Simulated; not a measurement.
System: PbI2 (R-3m, No. 166, 6 atoms in the cell; start COD 9009143). Method: LDA (PAW).

Settings: plane-wave cutoff 520 eV, 8×8×8 k mesh, Fermi–Dirac smearing 0.01 eV, scalar-relativistic PAW data made under PBE.

Cell (relaxed at this level):

PbI₂ is taken in the trigonal space group R-3m, hexagonal axes (No. 166), Pearson symbol hR6. Cell: a = b = 4.465 Å, c = 40.947 Å, α = β = 90.00°, γ = 120.00°. Pb1 on 3a sees 6 I at 3.182 Å (octahedral). Pb2 on 3b has 6 I at 3.182 Å (octahedral). I1 on 6c is coordinated by 3 Pb at 3.182 Å (trigonal pyramidal). I2 on 6c is coordinated by 3 Pb at 3.182 Å (trigonal pyramidal). (Neighbours: up to the widest gap in distance over summed covalent radii, below 1.35, at either atom; cation-cation and far metal-metal contacts left out.)
(The calculation used a cell of 6 atoms; values per cell refer to that cell.)

Task: What does this level give for the band gap?

Result: 
* **band gap**: 1.93 eV

Note: the relaxation could not lower the start's symmetry, so a distorted cell can lie lower.

Spin–orbit coupling is not included; with these elements it can move the gap by several tenths of an eV or more.

Static lattice: no zero-point or thermal effects.
